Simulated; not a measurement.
Abridged output:

```
Pseudopotential: Pt, paw, valence charge 18
Crystal: 1 atoms, lattice volume = 15.478 Å³
Basis set: ecut = 500 eV, 381 PW (Γ), exchange–correlation on 80×80×80 points (64 copies of the dense FFT grid, shifted against one another)
Bands: 13, of which v1, the nominal top of the filled ones, is band 9 counted from 1 (8 counted from 0)
Symmetry: 48 space group operations
k-points: 286 of 9261
Functional: x = r2scan, c = r2scan; τ floored in thin density (d = 2e-4 eV/Å³)
SCF iter   1: F=—  HF=-12536.693809 eV  |F-HF|=—  |Δ(HF+E_count)|=         —  Δρ=1.53e-2  dr2=3.01e-2  dr2_τ=1.75e-2  ethr=1.77e-3  ⟨swp⟩=5.4  Hψ=20263  notcnv=0
SCF iter   2: F=—  HF=-12536.697997 eV  |F-HF|=—  |Δ(HF+E_count)|=   4.19e-3  Δρ=5.61e-3  dr2=1.56e-3  dr2_τ=1.65e-3  ethr=1.67e-4  ⟨swp⟩=2.4  Hψ=8495  notcnv=0
SCF 1 converged in 8 iterations: F = -12536.698626 eV  dr2 = 5.13e-12
SCF converged after 8 iterations
Free energy (F): -12536.698626 eV
Internal energy: -12536.690950 eV  (E = F + TS)
E sigma→0 (E₀):  -12536.694788 eV
Entropy (-TS):   -0.007675 eV (-7.675 meV/atom)
Fermi energy:    22.188840 eV
--- Forces (eV/Å), atoms counted from 1 ---
  atom   1  Pt     0.00000000     0.00000000     0.00000000
--- Stress (GPa, compression-positive) ---
       -0.000472       0.000000      -0.000000
       -0.000000      -0.000472      -0.000000
       -0.000000       0.000000      -0.000472
  P = ⅓ Tr σ = -0.0005 GPa (-0.005 kbar)
```

### Question
The lattice vectors of this run are (-1.570, 1.570, 1.570), (1.570, -1.570, 1.570) and (1.570, 1.570, -1.570) Å. What was computed, and what are the main results?

### Answer
Pt in the bcc (W type) structure (space group Im-3m, No. 229; a model cell, its experimental status unchecked), 1 atom in the cell, with r2SCAN, spin-orbit coupling left out. The last SCF converged to F = -12536.698626 eV, or -12536.6986 eV per atom, at a pressure of 0.00 GPa. The total energy compares only with runs of the same code, potentials and settings.

No phonon test of stability was made. All final runs are without spin polarisation. The cell was made from Fe by this change: Fe → Pt; the result is a model cell, its experimental status unchecked. Pt lies near a magnetic instability that expansion can trigger; it was not tested. This is not the structure that Pt has at room temperature and ambient pressure.
